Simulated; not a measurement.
**Point defects in KNbO3**

Base system: a 15-atom supercell of KNbO3 in the cubic perovskite structure (space group Pm-3m, No. 221; a = 4.027 Å) at its relaxed geometry.

One neutral defect a cell, atoms relaxed at fixed cell.

Level of theory: PBE, no spin-orbit coupling, earlier PAW set.

| change | largest displacement of a host atom from its site in the perfect cell | pressure |
|---|---|---|
| perfect supercell | – | 0.0 GPa |
| K vacancy | … | -0.1 GPa |
| Nb on a O site (antisite) | … | 12.8 GPa |
| Zr on a Nb site | … | 8.1 GPa |
| Te on a O site, symmetric start | 0.52 Å | 23.3 GPa |

Q: Complete the table.

A: 
- K vacancy, largest displacement of a host atom from its site in the perfect cell: 0.19 Å
- Nb on a O site (antisite), largest displacement of a host atom from its site in the perfect cell: 0.91 Å
- Zr on a Nb site, largest displacement of a host atom from its site in the perfect cell: 0.06 Å

Other spin states of the defect cells were not ruled out. The cell is small, so the values are those of an ordered compound at a high defect concentration; dilute-limit values will differ. A case with no gap was solved on a k-mesh chosen for an insulator, which is coarse for it. Defects with a symmetric start kept the site's symmetry and may sit on a saddle; the others started slightly shaken. Seeded moments were not kept for Te on a O site. No Hubbard U is applied. Cubic KNbO3 is stable only at high temperature and tends to distort to a polar structure. The perfect cell was held cubic, but the shaken defect cells were free to distort, and those with the K vacancy (Cm) and the Nb antisite (C2) ended polar, so their displacements may come partly from the host's own instability and not from the defect alone. This is not the structure that KNbO3 has at room temperature and ambient pressure.
